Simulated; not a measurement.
## InAs under a change: strain tensor (xx, yy, zz, yz, xz, xy) = (−1.85, −2.70, +0.20, −0.47, +1.34, −0.47) %

Consider InAs in the zinc blende structure (space group F-43m, No. 216; a = 6.186 Å). Axes: x, y, z lie along the cube axes.

Now apply this change: the symmetric strain tensor [-0.0185 -0.0047 0.0134; -0.0047 -0.0270 -0.0047; 0.0134 -0.0047 0.0020]; the atoms relax in the strained cell.

Calculations: PBE, spin-orbit coupling left out. k-mesh 9×9×9 (Γ-centred); smearing 0.05 eV (Fermi–Dirac).

```tsv
quantity	base	changed	shift
volume per atom	29.59 Å³	28.31 Å³	-1.28 Å³
space group	F-43m (No. 216)	P1 (No. 1)	–
shortest interatomic distance	2.679 Å	2.633 Å	-0.046 Å
energy relative to the base (free energy F)	0 meV/atom	+13 meV/atom	+13 meV/atom
band gap	zero	zero	–
valley order (the lowest conduction-band minima on the path, energy above the VBM, named in the base's zone)	–	Γ 0.03 eV; L along [1-1-1] 0.72 eV; L along [11-1] 0.73 eV; L along [111] 0.88 eV	–
largest internal atomic displacement	–	0.016 Å	–
stress (xx, yy, zz, yz, xz, xy; compression positive) (rough)	–	(2.5, 2.8, 1.8, 0.3, -0.9, 0.3) GPa	–
```

Final structure:

```xyz
2
Lattice="0.0269 2.9951 3.0848 3.0772 -0.0289 3.1406 3.0216 2.9953 0.0268" Properties=species:S:1:pos:R:3 pbc="T T T"
As     4.5893     4.4856     4.6842
In     0.0050    -0.0145     0.0050
```

Without a gap, meshes like the base's 9×9×9 leave anisotropic stresses uncertain by several tenths of a GPa, and small strain energies with them. Whether these cells are dynamically stable was not tested. The final runs are not spin-polarised. Gaps under 0.05 eV, about the width of the smearing, are given as zero. The zero or small gap of InAs can change with the level of theory.
